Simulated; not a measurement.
Starting geometry of a relaxation of a model of amorphous Hf18O37K2, as a machine-learned potential (CHGNet) left it. It is a model cell: composition and starting density were chosen by hand, and all elements were melted together.

```
Hf18K2O37
1.0
    9.14272     0.00000     0.00000
    0.00000     9.14272     0.00000
    0.00000     0.00000     9.14272
Hf O K
18 37 2
Direct
  0.76168   0.58670   0.15910
  0.44509   0.93839   0.49682
  0.79357   0.00151   0.56403
  0.77755   0.65235   0.55575
  0.66028   0.00452   0.14831
  0.15030   0.14232   0.76111
  0.67550   0.28860   0.35007
  0.09847   0.58695   0.03521
  0.49040   0.20404   0.71439
  0.42453   0.33588   0.03333
  0.41273   0.66937   0.29427
  0.82211   0.36568   0.89231
  0.97468   0.37311   0.54299
  0.29123   0.99316   0.14844
  0.00312   0.17891   0.14231
  0.07390   0.77986   0.35278
  0.28126   0.28854   0.37013
  0.91754   0.89422   0.88666
  0.01599   0.36965   0.03071
  0.59357   0.32963   0.87040
  0.32700   0.03687   0.66420
  0.29071   0.50494   0.35530
  0.00060   0.59776   0.52110
  0.59959   0.01502   0.67332
  0.55558   0.72775   0.48140
  0.12223   0.03829   0.96309
  0.48467   0.30463   0.24592
  0.74850   0.49970   0.38131
  0.97591   0.63728   0.21685
  0.24421   0.21961   0.14708
  0.47879   0.87357   0.21196
  0.07833   0.97594   0.24418
  0.32165   0.25566   0.84670
  0.83547   0.10013   0.97424
  0.54249   0.59060   0.13644
  0.97959   0.00737   0.69614
  0.86794   0.83878   0.43583
  0.48735   0.08743   0.03476
  0.80953   0.13645   0.24868
  0.07690   0.74437   0.88879
  0.62445   0.03319   0.39189
  0.23029   0.74696   0.17026
  0.27277   0.79065   0.45691
  0.85141   0.57335   0.95746
  0.49639   0.29780   0.52380
  0.78984   0.47877   0.68417
  0.04685   0.29379   0.33933
  0.29725   0.50827   0.98794
  0.18539   0.29487   0.57847
  0.78699   0.80681   0.72326
  0.98967   0.29922   0.75899
  0.32908   0.06503   0.35979
  0.76165   0.82991   0.06267
  0.74359   0.37209   0.12702
  0.81093   0.22007   0.52814
  0.25507   0.58543   0.67187
  0.53636   0.74609   0.88184
```

Method: PBE, scalar-relativistic without spin-orbit coupling (plane waves to 420 eV, PAW). Sampling: the zone centre alone; Fermi-Dirac width 0.02 eV; no spin polarisation. The cell may change its shape at fixed volume.

Neighbours within Hf-Hf 3.34 Å, Hf-O 2.70 Å, Hf-K 3.91 Å, O-O 1.58 Å, O-K 3.23 Å, K-K 4.47 Å count as bonded. Two cations that share two anions don't count as bonded, nor two that share one unless they lie closer than Hf-Hf 3.25 Å, Hf-K 3.80 Å, K-K 4.34 Å.

Task: What does the relaxation do?

Result: The energy falls by 20 meV/atom in 26 steps, and the largest force component goes from 0.44 to 0.023 eV/Å. The run converged. Stress components of up to 0.7 GPa stay. Mean coordination at one set of cut-offs (metal atoms count anions alone where O, N, F or Cl are present): Hf 6.28 to 6.28, O 3.32 to 3.38, K 5.00 to 6.00.

Task: How do the atoms move (Å, apart from the cell's own change and a common shift)?

Result: 
| atom | dx | dy | dz |
|---|---|---|---|
| O54 | -0.53 | 0.22 | -0.58 |
| O22 | -0.33 | 0.07 | -0.55 |
| Hf8 | 0.45 | -0.16 | 0.36 |
| O34 | 0.24 | -0.43 | 0.29 |
| Hf18 | -0.08 | -0.51 | 0.06 |
| O44 | -0.26 | 0.34 | -0.30 |
| O20 | 0.23 | -0.35 | -0.28 |
| O39 | -0.13 | 0.37 | -0.18 |
| O35 | 0.07 | 0.30 | 0.29 |
| O31 | 0.03 | 0.11 | 0.40 |
| O48 | 0.38 | 0.00 | -0.07 |
| K57 | -0.31 | 0.18 | 0.14 |
| Hf10 | 0.33 | -0.11 | -0.11 |
| O40 | 0.16 | -0.22 | 0.23 |
| K56 | -0.15 | -0.19 | 0.25 |
| O26 | 0.33 | 0.01 | 0.09 |
| Hf12 | -0.02 | 0.30 | -0.16 |
| O19 | -0.16 | 0.23 | 0.07 |
| O42 | 0.13 | 0.20 | 0.01 |
| O36 | -0.02 | -0.11 | 0.20 |
| Hf5 | 0.17 | -0.03 | 0.14 |
| O50 | 0.01 | -0.14 | -0.16 |
| O38 | 0.13 | -0.02 | 0.17 |
| O53 | -0.12 | -0.13 | 0.09 |
| O28 | 0.09 | -0.12 | -0.12 |
| Hf7 | -0.11 | -0.02 | 0.15 |
| O25 | -0.05 | -0.11 | 0.14 |
| O46 | -0.06 | -0.03 | -0.17 |
| O29 | -0.01 | 0.12 | -0.12 |
| Hf1 | 0.01 | 0.00 | -0.17 |
| Hf11 | 0.00 | 0.03 | 0.17 |
| O24 | -0.04 | -0.15 | -0.03 |
| Hf4 | -0.06 | 0.01 | -0.14 |
| O52 | -0.07 | 0.09 | 0.09 |
| Hf14 | 0.05 | 0.07 | 0.10 |
| O23 | 0.01 | 0.00 | -0.13 |
| Hf9 | 0.01 | -0.10 | -0.08 |
| O32 | -0.02 | 0.08 | 0.10 |
| Hf3 | 0.06 | -0.07 | 0.09 |
| O45 | -0.10 | 0.06 | -0.06 |
| O41 | 0.08 | 0.07 | 0.07 |
| O27 | -0.03 | 0.12 | -0.01 |
| O33 | 0.09 | 0.03 | -0.08 |
| O37 | -0.04 | 0.07 | -0.09 |
| O55 | -0.03 | -0.04 | 0.11 |
| O30 | -0.01 | 0.10 | -0.05 |
| Hf6 | 0.00 | -0.05 | 0.10 |
| Hf13 | -0.02 | -0.02 | -0.10 |
| O43 | -0.06 | -0.04 | 0.07 |
| Hf17 | -0.05 | 0.04 | -0.08 |
| O49 | -0.01 | 0.06 | -0.08 |
| Hf16 | -0.04 | -0.05 | -0.03 |
| O21 | -0.06 | -0.04 | 0.01 |
| O47 | -0.06 | -0.02 | -0.03 |
| Hf15 | 0.02 | -0.02 | -0.05 |
| Hf2 | -0.05 | -0.02 | 0.00 |
| O51 | 0.02 | 0.03 | 0.04 |
